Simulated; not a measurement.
**(ZnO)9/(CdO)11 wurtzite (0001) superlattice on CdO (CdO held in this type, which need not be the stable form)**

A (0001) superlattice of 9 layers of ZnO and 11 of CdO (both started in the wurtzite type; on this stretched lattice the ZnO layers relax to nearly flat sheets, close to the hexagonal BN type, while CdO stays buckled), in-plane lattice that of CdO; the cell holds Zn9O20Cd11 (CdO held in this type, which need not be the stable form).

The numbers are results of PBE (plane waves to 420 eV, PAW), not measurements. Spin–orbit coupling is left out; PBE gaps are too small against experiment. Its k-point mesh 12×12×1, Fermi–Dirac width 0.01 eV.

The period is 50.92 Å, the in-plane lattice vector is 3.670 Å and the strain of bulk ZnO held on this lattice, in plane and along the normal comes out as +11.91 %, then -20.01 %, the latter too large for a plain elastic response and in line with the flattening of the layers. The PBE gap of the superlattice over the mesh and listed points off it comes out as closed, bands overlapping by 0.1 eV, a closing that PBE's small gaps can cause.

```
CELL_PARAMETERS angstrom
      3.66995     0.00000     0.00000
     -1.83498     3.17827     0.00000
      0.00000     0.00000    50.92441
ATOMIC_POSITIONS crystal
  Zn 0.33333 0.66667 0.00795
  O  0.33333 0.66667 0.04785
  Zn 0.66667 0.33333 0.04969
  O  0.66667 0.33333 0.08988
  Zn 0.33333 0.66667 0.09182
  O  0.33333 0.66667 0.13198
  Zn 0.66667 0.33333 0.13379
  O  0.66667 0.33333 0.17397
  Zn 0.33333 0.66667 0.17578
  O  0.33333 0.66667 0.21594
  Zn 0.66667 0.33333 0.21775
  O  0.66667 0.33333 0.25784
  Zn 0.33333 0.66667 0.25975
  O  0.33333 0.66667 0.29959
  Zn 0.66667 0.33333 0.30176
  O  0.66667 0.33333 0.34109
  Zn 0.33333 0.66667 0.34485
  O  0.33333 0.66667 0.38460
  Cd 0.66667 0.33333 0.39477
  O  0.66667 0.33333 0.43953
  Cd 0.33333 0.66667 0.45140
  O  0.33333 0.66667 0.49585
  Cd 0.66667 0.33333 0.50797
  O  0.66667 0.33333 0.55238
  Cd 0.33333 0.66667 0.56454
  O  0.33333 0.66667 0.60895
  Cd 0.66667 0.33333 0.62110
  O  0.66667 0.33333 0.66553
  Cd 0.33333 0.66667 0.67765
  O  0.33333 0.66667 0.72211
  Cd 0.66667 0.33333 0.73417
  O  0.66667 0.33333 0.77868
  Cd 0.33333 0.66667 0.79062
  O  0.33333 0.66667 0.83525
  Cd 0.66667 0.33333 0.84694
  O  0.66667 0.33333 0.89184
  Cd 0.33333 0.66667 0.90299
  O  0.33333 0.66667 0.94856
  Cd 0.66667 0.33333 0.95820
  O  0.66667 0.33333 0.00473
```
